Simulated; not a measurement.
# A series of runs on LiI (Fm-3m, 2 atoms in the cell)

```yaml
crystal:
  lattice:
    - [0.00000, 3.01431, 3.01431]
    - [3.01431, 0.00000, 3.01431]
    - [3.01431, 3.01431, 0.00000]
  atoms:
    - { symbol: Li, position: [0.00000, 0.00000, 0.00000] }
    - { symbol: I, position: [0.50000, 0.50000, 0.50000] }
```

Base run A: LDA (PW92), default PAW files made with PBE, self-consistent single point.

Its settings: basis.ecutwfc = 420 eV; kpoints.mp_grid.grid = 5 5 5; hamiltonian.xc = lda; hamiltonian.pseudopotentials = {kind: paw} (the program's default PAW files); scf.occupations.method = fixed.

The starting cell comes from a database of computed structures (which also holds hypothetical and non-ambient phases and stackings), without a prior relaxation at this level. Its lattice was rescaled by a random factor within 2.5 % of one. Spin-orbit coupling is off. The program's pressure includes its estimate of the finite-basis (Pulay) stress.

Total energies depend on the potentials, the functional and any Hubbard or dispersion term, so they are compared only between runs that share all of them.

In some runs the Pulay estimate is large (up to 3 GPa), a sign of a cutoff far from converged.

Run A gave: pressure (GPa) -2.22; gap on the mesh (eV) 4.008; k-points 10.

Runs:
- B: kpoints.mp_grid.grid: 5 5 5 → 2 2 2; hamiltonian.xc: lda → hse06 [HSE06]
- C: kpoints.mp_grid.grid: 5 5 5 → 2 2 2; hamiltonian.xc: lda → pbe [PBE]
- D: kpoints.mp_grid.grid: 5 5 5 → 3 3 3; hamiltonian.xc: lda → hse06 [HSE06]
- E: kpoints.mp_grid.grid: 5 5 5 → 3 3 3; hamiltonian.xc: lda → pbe [PBE]
- F: kpoints.mp_grid.grid: 5 5 5 → 4 4 4; hamiltonian.xc: lda → hse06 [HSE06]
- G: kpoints.mp_grid.grid: 5 5 5 → 4 4 4; hamiltonian.xc: lda → pbe [PBE]
- H: kpoints.mp_grid.grid: 5 5 5 → 2 2 2; hamiltonian.xc: lda → pbe0 [PBE0]
- I: kpoints.mp_grid.grid: 5 5 5 → 3 3 3; hamiltonian.xc: lda → pbe0 [PBE0]
- J: kpoints.mp_grid.grid: 5 5 5 → 4 4 4; hamiltonian.xc: lda → pbe0 [PBE0]
- K: basis.ecutwfc: 420 eV → 295 eV; kpoints.mp_grid.grid: 5 5 5 → 3 3 3; hamiltonian.xc: lda → hse06 [HSE06]
- L: kpoints.mp_grid.grid: 5 5 5 → 3 3 3; hamiltonian.xc: lda → b3lyp [B3LYP]
- M: kpoints.mp_grid.grid: 5 5 5 → 3 3 3; hamiltonian.xc: lda → hse06; hamiltonian.dispersion: default → d3bj [HSE06-D3BJ]

**Question.** What does run M change against A?

**Answer.** The pressure goes from -2.22 to -1.57 GPa and the gap on the mesh goes from 4.008 to 5.281 eV. The pressure on the 3 3 3 mesh is not converged, so its change is not a measure of the functional and dispersion alone.

**Question.** What does run F change against A?

**Answer.** The pressure goes from -2.22 to -0.27 GPa and the gap on the mesh goes from 4.008 to 5.262 eV.

**Question.** What does run G change against A?

**Answer.** The pressure goes from -2.22 to 0.08 GPa and the gap on the mesh goes from 4.008 to 4.235 eV.

```tsv
run	pressure (GPa)	gap on the mesh (eV)	k-points
A	-2.22	4.008	10
B	4.20	5.287	3
C	4.56	4.176	3
D	0.36	5.281	4
E	0.73	4.224	4
F	-0.27	5.262	8
G	0.08	4.235	8
H	4.14	6.021	3
I	0.31	5.981	4
J	-0.31	5.944	8
K	0.33	5.276	4
L	1.58	5.797	4
M	-1.57	5.281	4
```

Pressures on the 2 2 2 and 3 3 3 meshes are not converged: with HSE06 at 420 eV, the pressure is 4.20, 0.36 and -0.27 GPa on the 2 2 2, 3 3 3 and 4 4 4 meshes (B, D, F). The gap depends far less on the mesh.

Left out of this page: 1 run of the series unsound by tests on forces, stress, charge or solver warnings.

Keys are those of the program.
